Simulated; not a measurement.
Here is the system:

End structure of NH3 on the 1x1 (111) surface of fcc Cu, one in a 2x2 cell, started at the site 'top Cu':

```yaml
crystal:
  lattice:
    - [5.13360, 0.00000, 0.00000]
    - [-2.56680, 4.44582, 0.00000]
    - [0.00000, 0.00000, 25.50000]
  atoms:
    - { symbol: Cu, position: [0.16667, 0.33333, 0.37817] }
    - { symbol: Cu, position: [0.16667, 0.83333, 0.37817] }
    - { symbol: Cu, position: [0.66667, 0.33333, 0.37817] }
    - { symbol: Cu, position: [0.66667, 0.83333, 0.37817] }
    - { symbol: Cu, position: [0.33333, 0.16667, 0.45940] }
    - { symbol: Cu, position: [0.33333, 0.66667, 0.45940] }
    - { symbol: Cu, position: [0.83333, 0.16667, 0.45940] }
    - { symbol: Cu, position: [0.83333, 0.66667, 0.45940] }
    - { symbol: Cu, position: [0.00218, 0.00437, 0.54094] }
    - { symbol: Cu, position: [0.00219, 0.49782, 0.54094] }
    - { symbol: Cu, position: [0.50000, 0.00000, 0.53976] }
    - { symbol: Cu, position: [0.49563, 0.49781, 0.54094] }
    - { symbol: Cu, position: [0.16667, 0.33333, 0.62805] }
    - { symbol: Cu, position: [0.16753, 0.83387, 0.62005] }
    - { symbol: Cu, position: [0.66634, 0.33247, 0.62005] }
    - { symbol: Cu, position: [0.66613, 0.83366, 0.62005] }
    - { symbol: N, position: [0.16667, 0.33333, 0.71292] }
    - { symbol: H, position: [0.35098, 0.32748, 0.72658] }
    - { symbol: H, position: [0.17252, 0.52350, 0.72658] }
    - { symbol: H, position: [0.97650, 0.14902, 0.72658] }
```

Slab: 20 atoms, 6.2 Å thick at the start under the adsorbate (thin: gaps and levels are the slab's own); k 6x6x1, smearing 0.1 eV, dipole-corrected; 8 atoms held, the rest relaxed; held to the start's symmetry, so lower structures may exist; no spin, no spin-orbit, no U, no dispersion correction. At the end it is bonded to Cu. In PBE it is, or lies within 0.03 eV of, the lowest of the starts that converged.

A negative adsorption energy means that the adsorbate is more stable on the surface than in its reference.

### Question
What change of the top face's work function, against the clean slab, does the program with PBE return for this input?

### Answer
-2.40 eV

### Question
Give the work function of the top face at the level PBE.

### Answer
2.37 eV

### Question
Estimate the adsorption energy against NH3(g) that PBE returns for this input.

### Answer
-0.26 eV
